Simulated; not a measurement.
The reference is TiC in the rock salt structure (space group Fm-3m, No. 225; a = 4.2934 Å; relaxed with 0.1 eV smearing). Axes: x, y, z lie along the cube axes.

Level of theory: PBEsol, no spin-orbit coupling.

Strains are applied to the cell and any free atomic positions relax; under biaxial strain the out-of-plane vector relaxes too.

One change was made to it. Results:

The energy goes up by 2.2 meV/atom; the volume per atom goes up by 0.11 Å³, from 9.89 Å³ to 10.00 Å³.

Question: Which change produced these results?
(A) biaxial strain +0.80 %, plane normal [111], relaxed out of plane
(B) biaxial strain −2.89 %, plane normal [001], relaxed out of plane
(C) isotropic strain +1.67 %
(D) isotropic strain +5.07 %
(E) isotropic strain +4.47 %

Answer: A, biaxial strain +0.80 %, plane normal [111], relaxed out of plane. For comparison, the energy relative to the base in the other runs: biaxial strain −2.89 %, plane normal [001], relaxed out of plane gives +36 meV/atom; isotropic strain +4.47 % gives +130 meV/atom; isotropic strain +1.67 % gives +20 meV/atom; isotropic strain +5.07 % gives +164 meV/atom.

No phonon test of stability was made. The base started in Pnma and relaxed to Fm-3m at this level. The final runs are not spin-polarised.
